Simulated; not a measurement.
The parent structure is NaF in the rock salt structure (space group Fm-3m, No. 225).

```
CELL_PARAMETERS angstrom
      0.00000     2.35078     2.35078
      2.35078     0.00000     2.35078
      2.35078     2.35078     0.00000
ATOMIC_POSITIONS crystal
  F  0.00000 0.00000 0.00000
  Na 0.50000 0.50000 0.50000
```

Cartesian axes are those of the cell as printed.

Level of theory: PBE, PAW, 420 eV (no SOC).

Before the change:

| Property | Result |
|---|---|
| Band gap | 6.09 eV |

Now apply this change: a free-standing slab of 1 layer (2 atoms, 2 a layer) is cut normal to the z axis, with 15 Å of vacuum and the in-plane cell held at bulk; forces were under the threshold from the start, so the atoms kept their bulk positions.

Q: What happens to the gap character?

A: The gap character is indirect, M → Γ.

Q: What happens to the band gap?

A: The band gap shrinks by 0.94 eV, from 6.09 eV to 5.15 eV.

Stability against distortions was not tested. k-point labels follow each cell's own Brillouin zone.
